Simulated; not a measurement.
Subject: the energy of one form of BN over another. The value is E(A) − E(B), in meV per atom.

A: BN (R3m), 2 atoms in the cell; this is a cell whose start was taken from, or built on, an entry of a structure database, and that this text hasn't matched to a measured one, k-point mesh 16×16×16 on the run's own vectors.
```
BN
1.0
   -1.25308     2.17040     0.00000
   -2.50616     0.00000     0.00000
   -1.25308     0.72347     3.29823
B N
1 1
Direct
  0.00030   0.00030   0.99909
  0.66726   0.66726   0.99821
```

B: BN (P6₃/mmc), 4 atoms in the cell, k-point mesh 18×18×6 on the run's own vectors.
```xyz
4
Lattice="2.5065 0.0000 0.0000 -1.2532 2.1707 0.0000 0.0000 0.0000 6.6198" Properties=species:S:1:pos:R:3 pbc="T T T"
B      0.0000     1.4471     1.6549
B      1.2532     0.7236     4.9648
N      0.0000     1.4471     4.9648
N      1.2532     0.7236     1.6549
```

Computed with an electronic-structure code (plane waves, PAW), the program's default PAW set, cutoff 420 eV, 500 eV for r2SCAN. The structures are at rest with PBE+D3(BJ); other levels are single points on them. HSE06 runs on coarser k-point meshes, mended by the PBE difference between the two meshes. Neutral cells; Fermi-Dirac smearing of at most 0.05 eV in the solids, energies taken to zero width. The lattices are those relaxed with PBE+D3(BJ), so at other levels the solids can be strained, which adds to the spread. A dispersion term (D3(BJ), or D4 for r2SCAN) was computed beside these levels and is taken off wherever the name lacks it. Nuclei at rest; no vibrational terms.

Question: What is the computed value (HSE06)?

Answer: 1 meV/atom for A less B, too close to call.

Question: What do the other levels give, and how wide is the spread?

Answer: 
```tsv
Level	value (meV/atom)	less HSE06
PBE	0	-1
r2SCAN	0	-1
r2SCAN+D4	0	-1
```

The levels shown span only 1 meV/atom, too little to tell them apart.

The program is a first-principles code.
